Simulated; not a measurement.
The reference is Nb3Ru (space group Fm-3m, No. 225; a cell from a computed database, its experimental status unchecked).

Space group Fm-3m (No. 225); a = 6.4311 Å, b = 6.4311 Å, c = 6.4311 Å, α = 90.00°, β = 90.00°, γ = 90.00°

| atom | site | symmetry | x | y | z |
|---|---|---|---|---|---|
| Nb | 8c | -43m | 0.2500 | 0.2500 | 0.2500 |
| Nb | 4b | m-3m | 0.5000 | 0.5000 | 0.5000 |
| Ru | 4a | m-3m | 0.0000 | 0.0000 | 0.0000 |
(The calculation used a cell of 4 atoms; values per cell refer to that cell.)

Computed with DFT with r2SCAN, PAW potentials and a 500 eV plane-wave cutoff, scalar-relativistic without spin-orbit coupling.

One change was made to it. Results:

```tsv
quantity	base	after
shortest interatomic distance	5.262 bohr	5.453 bohr
density	9.48 g/cm³	9.12 g/cm³
```

What was done to the base?
A. Ru → C
B. Ru → H
C. Ru → Te
D. Ru → P

C, Ru → Te. For comparison, the shortest interatomic distance in the other runs: Ru → H gives 5.162 bohr; Ru → C gives 5.047 bohr; Ru → P gives 5.207 bohr.

Whether these cells are dynamically stable was not tested. As relaxed here, Nb3Te, Nb3H, Nb3C and Nb3P are hypothetical phases, not in the database extracts checked. All final runs are without spin polarisation. An odd electron count without spin: Nb3Te, Nb3Ru and Nb3C.
